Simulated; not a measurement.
C (R-3m, No. 166, 4 atoms in the cell; start mp-569304; another form than the element's usual one), treated with r²SCAN+rVV10 (plane waves, PAW).

Excerpt of the program's output:

```
Crystal: 4 atoms, lattice volume = 36.006 Å³
Basis set: ecut = 560 eV, 1107 PW (Γ), FFT grids on a1−a3, a2−a3, a3, exchange–correlation on 60×60×180 points (27 copies of the dense FFT grid, shifted against one another)
Bands: 12, of which v1, the nominal top of the filled ones, is band 8 counted from 1 (7 counted from 0)
Symmetry: 12 space group operations
Space group: R-3m (ITA 166), of the structure as read, at distance tolerance 3.3e-5 Å
k-points: 417 of 4096
Initial density: superposition of atomic densities (chi_scale 0.1, normalization cell)
Functional: x = r2scan, c = r2scan + rvv10(b = 11.95, C = 0.0093); τ floored in thin density (d = 2e-4 eV/Å³)
SCF iter   1: F=—  HF=-1007.646160 eV  |F-HF|=—  |Δ(HF+E_count)|=         —  Δρ=1.24e-1  dr2=4.66e0  dr2_τ=1.17e0
SCF iter   2: F=—  HF=-1006.011556 eV  |F-HF|=—  |Δ(HF+E_count)|=    1.63e0  Δρ=4.83e-2  dr2=4.71e-1  dr2_τ=1.37e-2
  ...
SCF iter   8: F=—  HF=-1005.964514 eV  |F-HF|=—  |Δ(HF+E_count)|=   5.06e-9  Δρ=3.31e-6  dr2=3.18e-9  dr2_τ=5.73e-10
SCF iter   9: F=-1005.964514 eV  HF=-1005.964514 eV  |F-HF|=1.37e-10  |Δ(HF+E_count)|=  4.55e-10  Δρ=1.17e-6  dr2=2.37e-10  dr2_τ=2.46e-11
SCF 1 converged in 9 iterations: F = -1005.964514 eV  dr2 = 2.37e-10
SCF converged after 9 iterations
Free energy (F): -1005.964514 eV
Internal energy: -1005.964514 eV  (E = F + TS)
E sigma→0 (E₀):  -1005.964514 eV
Fermi energy:    6.796875 eV
--- Forces (eV/Å), atoms counted from 1 ---
  atom   1  C     -0.00000000    -0.00000000     0.00020967
  atom   2  C      0.00000000     0.00000000    -0.00020967
  atom   3  C      0.00000000     0.00000000    -0.00017766
  atom   4  C     -0.00000000    -0.00000000     0.00017766
--- Stress (GPa, compression-positive) ---
       -0.000659      -0.000000      -0.000000
       -0.000000      -0.000659      -0.000000
       -0.000000      -0.000000      -0.008809
  P = ⅓ Tr σ = -0.0034 GPa (-0.034 kbar)
```

### Question
Write an input file that could have produced this run (the log leaves some choices open).

### Answer
This is not unique; one that fits is 
Input:
```yaml
crystal:
  lattice:
    - [1.2274876813, 0.7086903432, 6.8984268467]
    - [-1.2274876813, 0.7086903432, 6.8984268467]
    - [0.0, -1.4173806864, 6.8984268467]
  atoms:
    - { symbol: C, position: [0.9191067957, 0.9191067957, 0.9191067957] }
    - { symbol: C, position: [0.0808932043, 0.0808932043, 0.0808932043] }
    - { symbol: C, position: [0.252433692, 0.252433692, 0.252433692] }
    - { symbol: C, position: [0.747566308, 0.747566308, 0.747566308] }
basis:
  ecutwfc: 560
  ecutrho_ratio: 4
  xc_grid: 3
kpoints:
  mp_grid: { grid: [16, 16, 16] }
  band_path:
    path:
      - [0.0, 0.0, 0.0]
      - [0.125, 0.125, 0.125]
      - [0.25, 0.25, 0.25]
      - [0.375, 0.375, 0.375]
      - [0.5, 0.5, 0.5]
      - [0.519194, 0.480806, 0.5]
      - [0.538388, 0.461612, 0.5]
      - [0.557582, 0.442418, 0.5]
      - [0.576776, 0.423224, 0.5]
      - [0.59597, 0.40403, 0.5]
      - [0.615164, 0.384836, 0.5]
      - [0.634358, 0.365642, 0.5]
      - [0.653552, 0.346448, 0.5]
      - [0.672746, 0.327254, 0.5]
      - [0.69194, 0.30806, 0.5]
      - [0.711134, 0.288866, 0.5]
      - [0.730328, 0.269672, 0.5]
      - [0.749522, 0.250478, 0.5]
      - [0.768716, 0.231284, 0.5]
      - [0.787909, 0.212091, 0.5]
      - [0.807103, 0.192897, 0.5]
      - [0.826297, 0.173703, 0.5]
      - [0.5, -0.173703, 0.173703]
      - [0.5, -0.15199, 0.15199]
      - [0.5, -0.130277, 0.130277]
      - [0.5, -0.108564, 0.108564]
      - [0.5, -0.086851, 0.086851]
      - [0.5, -0.065138, 0.065138]
      - [0.5, -0.043426, 0.043426]
      - [0.5, -0.021713, 0.021713]
      - [0.5, 0.0, 0.0]
      - [0.466667, 0.0, 0.0]
      - [0.433333, 0.0, 0.0]
      - [0.4, 0.0, 0.0]
      - [0.366667, 0.0, 0.0]
      - [0.333333, 0.0, 0.0]
      - [0.3, 0.0, 0.0]
      - [0.266667, 0.0, 0.0]
      - [0.233333, 0.0, 0.0]
      - [0.2, 0.0, 0.0]
      - [0.166667, 0.0, 0.0]
      - [0.133333, 0.0, 0.0]
      - [0.1, 0.0, 0.0]
      - [0.066667, 0.0, 0.0]
      - [0.033333, 0.0, 0.0]
      - [0.018714, -0.018714, 0.0]
      - [0.037428, -0.037428, 0.0]
      - [0.056142, -0.056142, 0.0]
      - [0.074856, -0.074856, 0.0]
      - [0.09357, -0.09357, 0.0]
      - [0.112284, -0.112284, 0.0]
      - [0.130998, -0.130998, 0.0]
      - [0.149712, -0.149712, 0.0]
      - [0.168426, -0.168426, 0.0]
      - [0.18714, -0.18714, 0.0]
      - [0.205854, -0.205854, 0.0]
      - [0.224568, -0.224568, 0.0]
      - [0.243281, -0.243281, 0.0]
      - [0.261995, -0.261995, 0.0]
      - [0.280709, -0.280709, 0.0]
      - [0.299423, -0.299423, 0.0]
      - [0.318137, -0.318137, 0.0]
      - [0.336851, -0.336851, 0.0]
      - [0.663149, 0.0, 0.336851]
      - [0.642755, 0.0, 0.357245]
      - [0.622362, 0.0, 0.377638]
      - [0.601968, 0.0, 0.398032]
      - [0.581574, 0.0, 0.418426]
      - [0.561181, 0.0, 0.438819]
      - [0.540787, 0.0, 0.459213]
      - [0.520394, 0.0, 0.479606]
      - [0.5, 0.0, 0.5]
      - [0.466667, 0.0, 0.466667]
      - [0.433333, 0.0, 0.433333]
      - [0.4, 0.0, 0.4]
      - [0.366667, 0.0, 0.366667]
      - [0.333333, 0.0, 0.333333]
      - [0.3, 0.0, 0.3]
      - [0.266667, 0.0, 0.266667]
      - [0.233333, 0.0, 0.233333]
      - [0.2, 0.0, 0.2]
      - [0.166667, 0.0, 0.166667]
      - [0.133333, 0.0, 0.133333]
      - [0.1, 0.0, 0.1]
      - [0.066667, 0.0, 0.066667]
      - [0.033333, 0.0, 0.033333]
    npoints: 1
hamiltonian:
  xc: r2scan
  dispersion: rvv10
  pseudopotentials: { paw: { folder: ./paw }, kind: paw }
scf:
  occupations: { method: fermi_dirac, width: 0.01 }
  convergence: { dr2_threshold: 0.0000000004 }
output:
  forces: true
  stress: true
  eigenvalues: true
  write_bands: true
```

The PAW data were made under PBE.

It cost around 50 core-seconds (rough) of CPU time.

A start named mp-… is a Materials Project structure, which need not be a measured phase.
